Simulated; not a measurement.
Consider Mg in the hcp (Mg type) structure (space group P6_3/mmc, No. 194; a = 3.195 Å, c = 5.197 Å; relaxed with 0.1 eV smearing). Axes: x lies along a and z along c of the hexagonal cell.

All numbers come from PBE (PAW, scalar-relativistic without spin-orbit coupling).

For the base:

- Shortest interatomic distance: 3.187 Å
- Pressure: 0.0 GPa
- Band gap: zero

Modification: the cell is stretched by 1.50 % along x with no lateral relaxation, atoms relaxed at fixed cell.

Problem. How does this affect the energy relative to the base, shortest interatomic distance, pressure and band gap?

Solution. The energy goes up by 1.0 meV/atom; the shortest interatomic distance grows by 0.0065 Å to 3.193 Å; the pressure (mean of the normal stresses, compression positive) goes from zero to -0.5 GPa; the band gap stays zero.

The cells carry an imposed strain or load. No phonon test of stability was made.
